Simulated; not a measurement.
OH on the 1x1 (111) surface of fcc Pd, one in a 2x2 cell, energies for each (26.9 Å²). Energies are against H2O(g) − ½ H2(g), without zero-point or thermal terms; each row is named by its start.

All values below come from PBE (plane waves to 420 eV, PAW).

Set-up: 18 atoms, 6.8 Å thick at the start under the adsorbate (thin: gaps and levels are the slab's own); mesh 6x6x1; 0.1 eV smearing; dipole correction on; 8 atoms held, the rest relaxed; each run with such symmetry as its start has; spin where the adsorbate may keep a moment, no spin-orbit, no U, no dispersion correction.

A negative adsorption energy means that the adsorbate is more stable on the surface than in its reference. Heights count from the host atoms within 0.3 Å of the top one.

| starting site | E_ads (eV) | height (Å) | nearest host atom (Å) | bonded to | Δ work function (eV) | lateral drift (Å) | moment (μB) |
|---|---|---|---|---|---|---|---|
| top Pd | 0.66 | 1.63 | Pd 2.13 | 2 Pd | -0.35 | 1.4 | 0.0 |
| hollow Pd-Pd-Pd over Pd at depth 2.3 Å | 0.66 | 1.65 | Pd 2.13 | 2 Pd | -0.20 | 0.8 | – |
| hollow Pd-Pd-Pd over Pd at depth 4.5 Å | 0.71 | 1.41 | Pd 2.16 | 3 Pd | -1.44 | 0.0 | – |
| bridge Pd-Pd (span 2.8 Å) | 0.66 | 1.65 | Pd 2.13 | 2 Pd | -0.20 | 0.1 | – |
